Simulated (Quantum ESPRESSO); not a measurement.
A self-consistent single point of LaMg14Sb (Amm2, 16 atoms in the cell) with Quantum ESPRESSO

Method: LDA (PZ), GBRV 1.5 ultrasoft (LDA) pseudopotentials (plane waves; Quantum ESPRESSO).

This input was run:

```fortran
&control
  calculation = 'scf'
  prefix = 'run'
  outdir = './tmp/'
  pseudo_dir = './'
  verbosity = 'high'
  tprnfor = .true.
  tstress = .true.
/
&system
  ibrav = 0
  nat = 16
  ntyp = 3
  ecutwfc = 40
  ecutrho = 200
  occupations = 'smearing'
  smearing = 'gaussian'
  degauss = 0.019992
/
&electrons
  conv_thr = 1.0d-10
/
ATOMIC_SPECIES
La   138.9055  la_lda_v1.uspp.F.UPF
Mg    24.3050  mg_lda_v1.4.uspp.F.UPF
Sb   121.7600  sb_lda_v1.4.uspp.F.UPF
CELL_PARAMETERS angstrom
  10.488550000     0.000000000     0.000000000
   0.000000000     3.235145000     5.722460000
   0.000000000    -3.235145000     5.722460000
ATOMIC_POSITIONS angstrom
La    5.244275000    0.000000000    1.910271597
Mg    0.000000000    0.000000000    1.912446132
Mg    0.000000000    0.000000000    7.641200838
Mg    5.244275000   -1.591238420    4.774935073
Mg    5.244275000    1.591238420    4.774935073
Mg    0.000000000   -1.624236899    4.769098164
Mg    0.000000000    1.624236899    4.769098164
Mg    2.526586809   -1.602302616    6.652817547
Mg    7.961963190    1.602302616    6.652817547
Mg    7.961963190   -1.602302616    6.652817547
Mg    2.526586809    1.602302616    6.652817547
Mg    2.544836887    0.000000000    3.847438756
Mg    7.943713114    0.000000000    3.847438756
Mg    2.634199333    0.000000000    9.550556842
Mg    7.854350668    0.000000000    9.550556842
Sb    5.244275000    0.000000000    7.600456923
K_POINTS automatic
2 4 4  0 0 0
```

Output (repeated stretches shortened):

```
     Message from routine setup:
     using ibrav=0 with symmetry is DISCOURAGED, use correct ibrav instead
     G-vector sticks info
     --------------------
     sticks:   dense  smooth     PW     G-vecs:    dense   smooth      PW
     Sum        3911    3125    905               125191    89485   13593

     bravais-lattice index     =            0
     lattice parameter (alat)  =      19.8205  a.u.
     unit-cell volume          =    2620.7076 (a.u.)^3
     number of atoms/cell      =           16
     number of atomic types    =            3
     number of electrons       =       166.00
     number of Kohn-Sham states=          100
     kinetic-energy cutoff     =      40.0000  Ry
     charge density cutoff     =     200.0000  Ry
     scf convergence threshold =      1.0E-10
     mixing beta               =       0.7000
     number of iterations used =            8  plain     mixing
     Exchange-correlation=  SLA  PZ   NOGX NOGC
                           (   1   1   0   0   0   0   0)

     crystal axes: (cart. coord. in units of alat)
               a(1) = (   1.000000   0.000000   0.000000 )
               a(2) = (   0.000000   0.308445   0.545591 )
               a(3) = (   0.000000  -0.308445   0.545591 )

     reciprocal axes: (cart. coord. in units 2 pi/alat)
               b(1) = (  1.000000  0.000000 -0.000000 )
               b(2) = ( -0.000000  1.621032  0.916437 )
               b(3) = (  0.000000 -1.621032  0.916437 )

     ./la_lda_v1.uspp.F.UPF
     Pseudo is Ultrasoft + core correction, Zval = 11.0
     Using radial grid of  995 points,  8 beta functions with:
     Q(r) pseudized with  8 coefficients,  rinner =    1.700   1.700   1.700
                                                       1.700   1.700   1.700
                                                       1.700

     ./mg_lda_v1.4.uspp.F.UPF
     Pseudo is Ultrasoft, Zval = 10.0
   [... lines left out ...]
        k(    3) = (   0.0000000   0.8105162  -0.4582186), wk =   0.1250000
        k(    4) = (   0.0000000   0.0000000   0.4582186), wk =   0.1250000
        k(    5) = (   0.0000000   1.2157743  -0.2291093), wk =   0.2500000
        k(    6) = (   0.0000000   0.8105162   0.0000000), wk =   0.1250000
        k(    7) = (   0.0000000   0.0000000  -0.9164372), wk =   0.0625000
        k(    8) = (  -0.5000000   0.0000000   0.0000000), wk =   0.0625000
        k(    9) = (  -0.5000000  -0.4052581   0.2291093), wk =   0.2500000
        k(   10) = (  -0.5000000   0.8105162  -0.4582186), wk =   0.1250000
        k(   11) = (  -0.5000000   0.0000000   0.4582186), wk =   0.1250000
        k(   12) = (  -0.5000000   1.2157743  -0.2291093), wk =   0.2500000
        k(   13) = (  -0.5000000   0.8105162   0.0000000), wk =   0.1250000
        k(   14) = (  -0.5000000   0.0000000  -0.9164372), wk =   0.0625000

     Dense  grid:   125191 G-vectors     FFT dimensions: (  90,  60,  60)

     Smooth grid:    89485 G-vectors     FFT dimensions: (  80,  54,  54)

     Initial potential from superposition of free atoms

     starting charge     160.7685, renormalised to     166.0000

     negative rho (up, down):  8.602E-02 0.000E+00
     Self-consistent Calculation

     iteration #  1     ecut=    40.00 Ry     beta= 0.70
     Davidson diagonalization with overlap

---- Real-time Memory Report at c_bands before calling an iterative solver
          1155 MiB given to the printing process from OS
           404 MiB allocation reported by mallinfo(arena+hblkhd)
------------------
     ethr =  1.00E-02,  avg # of iterations =  6.7

     total energy              =   -2031.96767823 Ry
     estimated scf accuracy    <       8.83911582 Ry

     iteration #  2     ecut=    40.00 Ry     beta= 0.70
     Davidson diagonalization with overlap

---- Real-time Memory Report at c_bands before calling an iterative solver
          1501 MiB given to the printing process from OS
           442 MiB allocation reported by mallinfo(arena+hblkhd)
------------------
     ethr =  5.32E-03,  avg # of iterations =  8.5

     negative rho (up, down):  6.218E-04 0.000E+00

     total energy              =   -2020.21233180 Ry
     estimated scf accuracy    <     175.99982428 Ry

   [... lines left out ...]
     estimated scf accuracy    <       3.23950030 Ry

   [... 10 blocks of this kind left out ...]

     iteration # 14     ecut=    40.00 Ry     beta= 0.70
     Davidson diagonalization with overlap

---- Real-time Memory Report at c_bands before calling an iterative solver
          1548 MiB given to the printing process from OS
           466 MiB allocation reported by mallinfo(arena+hblkhd)
------------------
     ethr =  1.20E-12,  avg # of iterations =  4.2

     negative rho (up, down):  6.150E-02 0.000E+00

     total energy              =   -2037.73375960 Ry
     estimated scf accuracy    <          2.7E-09 Ry

     iteration # 15     ecut=    40.00 Ry     beta= 0.70
     Davidson diagonalization with overlap

---- Real-time Memory Report at c_bands before calling an iterative solver
          1548 MiB given to the printing process from OS
           466 MiB allocation reported by mallinfo(arena+hblkhd)
------------------
     ethr =  1.20E-12,  avg # of iterations =  2.5

     negative rho (up, down):  6.150E-02 0.000E+00
     End of self-consistent calculation

          k = 0.0000 0.0000 0.0000 ( 11271 PWs)   bands (ev):

   -69.4166 -69.4166 -69.2350 -69.2314 -69.2313 -69.2305 -69.2305 -69.2054
   -69.2045 -69.1831 -69.1614 -69.1605 -69.0855 -69.0855 -36.8522 -36.8521
   -36.8482 -36.8481 -36.8439 -36.8439 -36.6849 -36.6755 -36.6747 -36.6719
   -36.6709 -36.6664 -36.6661 -36.6646 -36.6639 -36.6633 -36.6631 -36.6628
   -36.6605 -36.6528 -36.6526 -36.6494 -36.6396 -36.6379 -36.6365 -36.6358
   -36.6296 -36.6204 -36.6130 -36.6115 -36.6113 -36.6080 -36.5930 -36.5913
   -36.5899 -36.5803 -36.5213 -36.5211 -36.5198 -36.5197 -36.5184 -36.5182
   -26.5848 -22.6417 -22.6391 -22.5772 -22.5655 -22.5629 -10.3775 -10.3148
   -10.2765  -3.5742  -0.1997   0.7180   2.0103   2.8120   3.5790   3.6594
     3.8804   3.9234   4.2240   4.4659   4.5262   4.6762   4.7637   4.8255
     4.9006   4.9021   5.0692   5.1229   5.3923   5.7403   5.9867   6.9440
     7.3580   7.6730   7.6920   7.7163   7.9715   8.0991   8.1029   8.2517
     8.3195   8.4427   8.4549   8.5394

     occupation numbers
     1.0000   1.0000   1.0000   1.0000   1.0000   1.0000   1.0000   1.0000
     1.0000   1.0000   1.0000   1.0000   1.0000   1.0000   1.0000   1.0000
     1.0000   1.0000   1.0000   1.0000   1.0000   1.0000   1.0000   1.0000
     1.0000   1.0000   1.0000   1.0000   1.0000   1.0000   1.0000   1.0000
     1.0000   1.0000   1.0000   1.0000   1.0000   1.0000   1.0000   1.0000
     1.0000   1.0000   1.0000   1.0000   1.0000   1.0000   1.0000   1.0000
     1.0000   1.0000   1.0000   1.0000   1.0000   1.0000   1.0000   1.0000
     1.0000   1.0000   1.0000   1.0000   1.0000   1.0000   1.0000   1.0000
     1.0000   1.0000   1.0000   1.0000   1.0000   1.0000   1.0000   1.0000
     1.0000   1.0000   1.0000   1.0000   1.0000   1.0000   1.0000   1.0000
     1.0000   1.0000   1.0000   1.0000   0.9998   0.9632   0.6945   0.0000
     0.0000   0.0000   0.0000   0.0000   0.0000   0.0000   0.0000   0.0000
     0.0000   0.0000   0.0000   0.0000

          k = 0.0000-0.4053 0.2291 ( 11196 PWs)   bands (ev):

   -69.4166 -69.4166 -69.2350 -69.2312 -69.2312 -69.2306 -69.2306 -69.2052
   [... lines left out ...]
     the Fermi energy is     6.0845 ev
!    total energy              =   -2037.73375960 Ry
   [... lines left out ...]
     atom    5 type  2   force =     0.00000000   -0.00254315    0.00095817
     atom    6 type  2   force =     0.00000000   -0.00089797   -0.00047133
     atom    7 type  2   force =     0.00000000    0.00089797   -0.00047133
     atom    8 type  2   force =    -0.00260471    0.00009134   -0.00024625
     atom    9 type  2   force =     0.00260471   -0.00009134   -0.00024625
     atom   10 type  2   force =     0.00260471    0.00009134   -0.00024625
     atom   11 type  2   force =    -0.00260471   -0.00009134   -0.00024625
     atom   12 type  2   force =    -0.00213781    0.00000000   -0.00035135
     atom   13 type  2   force =     0.00213781    0.00000000   -0.00035135
     atom   14 type  2   force =     0.00241216    0.00000000    0.00004518
     atom   15 type  2   force =    -0.00241216    0.00000000    0.00004518
     atom   16 type  3   force =     0.00000000    0.00000000   -0.00105026

     Total force =     0.008405     Total SCF correction =     0.000036

     negative rho (up, down):  6.150E-02 0.000E+00
          total   stress  (Ry/bohr**3)                   (kbar)     P=      -22.34
  -0.00015767   0.00000000   0.00000000          -23.19        0.00        0.00
   0.00000000  -0.00015340   0.00000000            0.00      -22.57        0.00
   0.00000000   0.00000000  -0.00014460            0.00        0.00      -21.27

   JOB DONE.
```

The run converged in 15 iterations.

The starting cell comes from a database of computed structures (which also holds hypothetical and non-ambient phases and stackings), without a prior relaxation at this level.

Cost on one core of a shared machine: roughly 20 min.
